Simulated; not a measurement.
**YTaN3, response to strain**

Start from YTaN$_{3}$ in a hypothetical structure, made by putting these elements on the sites of a known structure type (space group R3c, No. 161; weakly magnetic (sensitive to the mesh)).

```
CELL_PARAMETERS angstrom
      2.81621     1.62594     4.74003
     -2.81621     1.62594     4.74003
      0.00000    -3.25188     4.74003
ATOMIC_POSITIONS crystal
  Y  0.72790 0.72790 0.72790
  Y  0.22790 0.22790 0.22790
  Ta 0.49919 0.49919 0.49919
  Ta 0.99919 0.99919 0.99919
  N  0.66783 0.27420 0.84920
  N  0.84920 0.66783 0.27420
  N  0.27420 0.84920 0.66783
  N  0.34920 0.77420 0.16783
  N  0.77420 0.16783 0.34920
  N  0.16783 0.34920 0.77420
```

Cartesian axes are those of the cell as printed.

Strains are applied to the cell and any free atomic positions relax; under biaxial strain the out-of-plane vector relaxes too; under stress the whole cell relaxes.

Computed with PBE/PAW, without spin-orbit coupling.

Notes on the quantities. energy relative to the base: free energy F.

```json
[
 {"variant": "base", "energy relative to the base": "0 meV/atom", "volume per atom": "13.02 Å³", "largest site moment": "0.24 μB"},
 {"variant": "biaxial strain −1.38 %, plane normal [001], relaxed out of plane", "energy relative to the base": "+5.3 meV/atom", "volume per atom": "12.89 Å³", "largest site moment": "0.23 μB"},
 {"variant": "isotropic strain −0.26 %", "energy relative to the base": "+0.5 meV/atom", "volume per atom": "12.92 Å³", "largest site moment": "0.24 μB"},
 {"variant": "uniaxial stress, 5 GPa tension along z", "energy relative to the base": "+7.3 meV/atom", "volume per atom": "13.27 Å³", "largest site moment": "0.25 μB"}
]
```

The magnetic state is the one reached from the starting moments; the lowest-energy order can differ, and small cells can't hold many antiferromagnetic ones. Without a gap, meshes like the base's 10×10×10 leave anisotropic stresses uncertain by several tenths of a GPa, and small strain energies with them. Beyond what the load breaks, stability against distortions was not tested.
